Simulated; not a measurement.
# MoSe2: response to strain

Take MoSe₂ in the 2H-MoS2 type structure (space group P6_3/mmc, No. 194; layered, stacked along the Cartesian z axis) as the base.

```
CELL_PARAMETERS angstrom
      3.22780     0.00000     0.00000
     -1.61390     2.79535     0.00000
      0.00000     0.00000    12.34694
ATOMIC_POSITIONS crystal
  Mo 0.33333 0.66667 0.25000
  Mo 0.66667 0.33333 0.75000
  Se 0.33333 0.66667 0.61470
  Se 0.66667 0.33333 0.11470
  Se 0.66667 0.33333 0.38530
  Se 0.33333 0.66667 0.88530
```

Cartesian axes are those of the cell as printed.

Strains are applied to the cell and any free atomic positions relax.

All numbers come from PBEsol-D3(BJ)/PAW, scalar-relativistic without spin-orbit coupling.

Notes on the quantities. pressure: mean of the normal stresses, compression positive.

| change | largest internal atomic displacement | band gap | smallest direct gap | pressure |
|---|---|---|---|---|
| base | – | 0.54 eV | 1.54 eV | 0.00 GPa |
| isotropic strain +1.34 % | ___ | ___ | ___ | ___ |
| isotropic strain +3.28 % | 0.084 Å | 0.72 eV | 1.29 eV | -5.86 GPa |
| uniaxial strain ε_zz = +4.87 % | 0.073 Å | 0.83 eV | 1.61 eV | -1.50 GPa |

**Question.** What belongs in the blanks?

**Answer.** 
- isotropic strain +1.34 %, largest internal atomic displacement: 0.034 Å
- isotropic strain +1.34 %, band gap: 0.62 eV
- isotropic strain +1.34 %, smallest direct gap: 1.44 eV
- isotropic strain +1.34 %, pressure: -2.79 GPa

No phonon test of stability was made.
